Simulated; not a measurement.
**A computed series for BaAg2GeS4: response to strain**

The reference is BaAg₂GeS₄ (space group I-42m, No. 121).

```
BaAg2GeS4
1.0
   -3.36319     3.36319     4.02520
    3.36319    -3.36319     4.02520
    3.36319     3.36319    -4.02520
Ge Ag S Ba
1 2 4 1
Direct
  0.50000   0.50000   0.00000
  0.75000   0.25000   0.50000
  0.25000   0.75000   0.50000
  0.53375   0.53375   0.38351
  0.46625   0.84976   0.00000
  0.15024   0.15024   0.61649
  0.84976   0.46625   0.00000
  0.00000   0.00000   0.00000
```

Cartesian axes are those of the cell as printed.

Strains are applied to the cell and any free atomic positions relax; under biaxial strain the out-of-plane vector relaxes too.

Calculations: plane-wave PAW DFT at the PBEsol level (unnamed code 420 eV), no spin-orbit coupling.

```json
[
 {"biaxial strain, plane normal [001], relaxed out of plane (%)": "0", "band gap (eV)": "0.48"},
 {"biaxial strain, plane normal [001], relaxed out of plane (%)": "0.75", "band gap (eV)": "0.40"},
 {"biaxial strain, plane normal [001], relaxed out of plane (%)": "1.5", "band gap (eV)": "?"},
 {"biaxial strain, plane normal [001], relaxed out of plane (%)": "2.25", "band gap (eV)": "0.26"},
 {"biaxial strain, plane normal [001], relaxed out of plane (%)": "3", "band gap (eV)": "0.21"}
]
```

Q: Fit E_g = E₀ + Dε (ε in %) to the rows shown and predict the withheld row.

A: Least squares on the printed values gives E₀ = 0.47 eV, D = -90.7 meV per % of strain (largest residual 0.01 eV); this predicts 0.34 eV, and the run gives 0.33 eV, in agreement.

No phonon test of stability was made. The zero or small gap of BaAg2GeS4 under biaxial strain +2.25 %, plane normal [001], relaxed out of plane and BaAg2GeS4 under biaxial strain +3.00 %, plane normal [001], relaxed out of plane can change with the level of theory.
